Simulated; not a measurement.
## Response to strain in GaP

Base system: GaP in the zinc blende structure (space group F-43m, No. 216; a = 5.4385 Å). Axes: x, y, z lie along the cube axes.

Strains are applied to the cell and any free atomic positions relax; under biaxial strain the out-of-plane vector relaxes too; under stress the whole cell relaxes.

Calculations: PBEsol (plane waves to 420 eV, PAW, spin-orbit coupling left out).

Notes on the quantities. pressure: mean of the normal stresses, compression positive.

| change | pressure | volume per atom | electron mass |
|---|---|---|---|
| base | 0.00 GPa | 20.11 Å³ | 1.2 mₑ along k, 0.23 mₑ across (off the special points) |
| biaxial strain −1.36 %, plane normal [001], relaxed out of plane | 1.34 GPa | 19.80 Å³ | 1.1 mₑ along k, 0.22 mₑ across (off the special points) |
| biaxial strain +3.58 %, plane normal [001], relaxed out of plane | -2.98 GPa | 20.86 Å³ | 0.88 mₑ along k, 0.23 mₑ across (off the special points) |
| biaxial strain −3.68 %, plane normal [111], relaxed out of plane | 5.47 GPa | 18.99 Å³ | – |
| isotropic strain −4.47 % | 15.76 GPa | 17.53 Å³ | 1.4 mₑ along k, 0.21 mₑ across (off the special points) |
| isotropic strain +1.55 % | -3.53 GPa | 21.06 Å³ | 0.091 mₑ (at Γ) |
| uniaxial strain ε_xx = −0.48 % | 0.42 GPa | 20.01 Å³ | 1.1 mₑ along k, 0.23 mₑ across (off the special points) |
| uniaxial strain ε_yy = +3.02 % | -2.38 GPa | 20.71 Å³ | 1.0 mₑ along k, 0.23 mₑ across (off the special points) |
| uniaxial strain ε_zz = −0.62 % | [?] | 19.98 Å³ | 1.1 mₑ along k, 0.23 mₑ across (off the special points) |
| uniaxial stress, 3 GPa tension along z | – | 20.35 Å³ | 1.0 mₑ along k, 0.23 mₑ across (off the special points) |

Complete the table.


- uniaxial strain ε_zz = −0.62 %, pressure: 0.54 GPa

Effective masses come from finite differences of ±0.01 Å⁻¹. Along k means along the line from Γ to the band edge. Stability under load was not tested beyond the relaxation. k-point labels follow each cell's own Brillouin zone.

The program is an electronic-structure code.
